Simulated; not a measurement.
Take AlSb in the zinc blende structure (space group F-43m, No. 216; a = 6.157 Å) as the base. Axes: x, y, z lie along the cube axes.

Method: PBEsol (PAW; 420 eV plane waves; no spin-orbit coupling).

Before the change:

```
Quantity    Value
--------  -------
Band gap  1.14 eV
```

The change: biaxial strain −2.50 %, plane normal [001], relaxed out of plane (Cartesian); in-plane vectors clamped, the third vector and the atoms free.

Q: Predict the new band gap.

A: The band gap decreases by 0.22 eV (1.14 eV → 0.92 eV).

Spin-orbit coupling, missing from the scalar runs, can matter with Sb. Gaps are Kohn–Sham eigenvalue differences; semilocal functionals usually give less than the measured gap. No phonon test of stability was made.
